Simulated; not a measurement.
We consider YN (model structure, started from the GeS type, Fm-3m, No. 225, 8 atoms in the cell), described by r²SCAN+SOC (PAW).

Numerical settings: plane-wave cutoff 560 eV, 4×10×10 k mesh (along the axes of the cell as run), Fermi–Dirac smearing 0.01 eV, PAW data made under PBE.

Cell (relaxed with PBEsol):

```cif
data_N4Y4
_chemical_formula_sum 'Y4 N4'
_space_group_name_H-M_alt 'P 1'
_space_group_IT_number 1
_cell_length_a 9.71243
_cell_length_b 3.43401
_cell_length_c 3.43407
_cell_angle_alpha 90.000
_cell_angle_beta 90.000
_cell_angle_gamma 90.000
loop_
_space_group_symop_operation_xyz
  'x, y, z'
loop_
_atom_site_label
_atom_site_type_symbol
_atom_site_fract_x
_atom_site_fract_y
_atom_site_fract_z
_atom_site_occupancy
Y1 Y 0.12500 0.25000 0.25000 1
Y2 Y 0.37500 0.75000 0.75000 1
Y3 Y 0.87500 0.75000 0.75000 1
Y4 Y 0.62500 0.25000 0.25000 1
N1 N 0.87500 0.25000 0.25000 1
N2 N 0.62500 0.75000 0.75000 1
N3 N 0.12500 0.75000 0.75000 1
N4 N 0.37500 0.25000 0.25000 1
```

### Question
Give the computed band gap.

### Answer

band gap: 0.52 eV (direct)

Note: cell and atoms aren't relaxed at this level (pressure 4.3 GPa).

Computed values are for the static lattice.

A model structure was made by putting elements into a prototype or built by hand; here it ended with the formula and space group of a phase in our tables.

The program is a quantum-chemistry and plane-wave code.
